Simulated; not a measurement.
Results of rVV10 (PAW) for zinc-blende LiF (model structure).

Numerical settings: plane-wave cutoff 500 eV, 12×12×12 k mesh, gaussian smearing 0.02 eV, scalar-relativistic PAW data made under PBE.

Cell (relaxed at this level):

LiF is modelled in the cubic space group F-43m (No. 216), the zinc blende structure, Pearson symbol cF8. Conventional cell: a = b = c = 4.315 Å, α = β = γ = 90.00°. Li on 4a is coordinated by 4 F at 1.869 Å (tetrahedral). F on 4d has 4 Li at 1.869 Å (tetrahedral). (Neighbours: up to the widest gap in distance over summed covalent radii, below 1.35, at either atom; cation-cation and far metal-metal contacts left out.)
(The calculation used a cell of 2 atoms; values per cell refer to that cell.)

Estimate the band gap that the calculation returns.


* **band gap**: 7.50 eV (on the SCF k mesh)

Note: the relaxation could raise the start's symmetry but not lower it, so the cell can be a saddle point.

Computed values are for the static lattice.

It cost very roughly 17 core-seconds of CPU time.

A model structure was made by putting elements into a prototype or built by hand; it is no filed structure, need not be a known phase, and can be a saddle point held by its symmetry.
